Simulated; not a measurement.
A structure of CaF2-ML on CaF2-ML on CaF2-ML on CaF2-ML (facing atoms over hollows or bridges; CaF2-ML a predicted or substrate-bound sheet, here free) off equilibrium:

```xyz
12
Lattice="3.5918 0.0000 0.0000 -1.7959 3.1106 0.0000 0.0000 0.0000 34.9000" Properties=species:S:1:pos:R:3 pbc="T T T"
F      1.7959     1.0369     9.0000
Ca     0.0000     0.0000     9.9500
F      0.0000     2.0737    10.9000
F      1.7959     1.0369    14.0000
Ca     0.0000     2.0737    14.9500
F      0.0000     0.0000    15.9000
F      1.7959     1.0369    19.0000
Ca     0.0000     0.0000    19.9500
F      0.0000     2.0737    20.9000
F      1.7959     1.0369    24.0000
Ca     0.0000     2.0737    24.9500
F      0.0000     0.0000    25.9000
```

These are PBE+D3(BJ) (plane waves to 420 eV, PAW) values and carry that method's errors. Spin–orbit coupling is left out. Its k-point mesh 9×9×1, Fermi–Dirac width 0.01 eV. A dipole correction is on.

Q: What forces act on the atoms (eV/Å, in the order given)?

A: 
```
atom     Fx     Fy      Fz
----  -----  -----  ------
F1    0.000  0.000  -0.076
Ca2   0.000  0.000   0.063
F3    0.000  0.000   0.117
F4    0.000  0.000  -0.099
Ca5   0.000  0.000  -0.012
F6    0.000  0.000   0.113
F7    0.000  0.000  -0.099
Ca8   0.000  0.000  -0.016
F9    0.000  0.000   0.113
F10   0.000  0.000  -0.101
Ca11  0.000  0.000  -0.077
F12   0.000  0.000   0.074
```
